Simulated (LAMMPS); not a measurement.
MD from the crystal across the composition of ZrO2 (fluorite) with a share x of Zr sites Gd and one O vacancy for every two Gd, which keeps the cell neutral; all at 1000 K and zero pressure.

All values are model results, not measurements: classical MD, Buckingham potential of Lewis and Catlow, J. Phys. C 18, 1149 (1985), first set, used with rigid ions (no shells), PPPM sums, short-range terms cut at 10 Å, modified for these runs by an r^-4 repulsive force inside the short-range force's maximum, run in LAMMPS.

```tsv
x	volume	state	enthalpy	T (K)
0.08	11.573 ± 0.001 Å³/atom	slow or partial motion within 100 ps, cation lattice still crystalline	-35.9921 ± 0.0010 eV/atom	1000
0.16	11.903 ± 0.001 Å³/atom	crystal with O moved off the starting sites; no diffusion seen in 100 ps	-35.2746 ± 0.0007 eV/atom	1000
0.3	12.522 ± 0.001 Å³/atom	slow or partial motion within 100 ps, cation lattice still crystalline	-33.940 ± 0.002 eV/atom	1000
```

Caution: the potential ionic pair potential lewis1985a is fitted to static crystal properties with a polarisable anion, which is rigid here.

Caution: the random arrangement on this lattice is imposed, and need not be a phase that exists in equilibrium.

Caution (row 0.16): a run this short can hold a crystal over, or a liquid under, the potential's own melting point, which these runs don't give.

Caution (row 0.3): enthalpy drifts during the constant-pressure average: a transition or slow ageing; fluctuation values are void.

States go by the mean squared displacement: a species diffuses where it passes 1.5 Å², still rises and gives D over 1e-6 cm²/s; a crystal has left its structure where atoms lie 0.35 Å off their sites on average or a cubic box changes its shape by 3 %, or the axial ratios of another lie 8 % off the starting cell's, which the potential's own relaxation can also do.

Enthalpies count from separated ions, not from atoms or elements. Errors shown are sampling errors alone.
